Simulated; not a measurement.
The reference is Mg₂Sn (space group Fm-3m, No. 225; a = 6.7471 Å; relaxed with 0.1 eV smearing). Axes: x, y, z lie along the cube axes.

Structures relaxed with PBEsol/PAW, no spin-orbit coupling.

Base:

Simulated powder pattern, Mo Kα, λ = 0.71073 Å (kinematic, ideal powder, no thermal factors, no anomalous dispersion; the 14 strongest lines at most, above 2 %, up to 2θ = 40°):

| 2θ (°) | I/Imax (%) | hkl |
|---|---|---|
| 10.47 | 100 | (111) |
| 12.09 | 17 | (200) |
| 17.13 | 90 | (220) |
| 20.12 | 56 | (311) |
| 21.03 | 5.4 | (222) |
| 24.32 | 17 | (400) |
| 26.54 | 25 | (331) |
| 27.25 | 7.7 | (420) |
| 29.91 | 35 | (422) |
| 31.77 | 19 | (333) |
| 34.67 | 11 | (440) |
| 36.31 | 18 | (531) |
| 36.84 | 3.9 | (600) |
| 38.92 | 14 | (620) |

After one change:

Simulated powder pattern, Mo Kα, λ = 0.71073 Å (kinematic, ideal powder, no thermal factors, no anomalous dispersion; the 14 strongest lines at most, above 2 %, up to 2θ = 40°):

```tsv
2θ (°)	I/Imax (%)
10.38	100
11.86	11
16.80	31
17.10	59
19.79	39
20.30	18
23.84	12
26.06	8.7
26.46	17
29.48	24
30.01	11
31.17	9.9
34.59	7.0
35.61	6.4
```

**Question.** What was done to the base?
A. biaxial strain −1.50 %, plane normal [001], relaxed out of plane
B. biaxial strain −2.00 %, plane normal [001], relaxed out of plane
C. biaxial strain +1.50 %, plane normal [001], relaxed out of plane
D. biaxial strain +2.00 %, plane normal [001], relaxed out of plane

**Answer.** D, biaxial strain +2.00 %, plane normal [001], relaxed out of plane. Its volume per atom is 26.24 Å³ against 25.60 Å³, and its space group is I4/mmm (No. 139).

Stability against distortions was not tested.
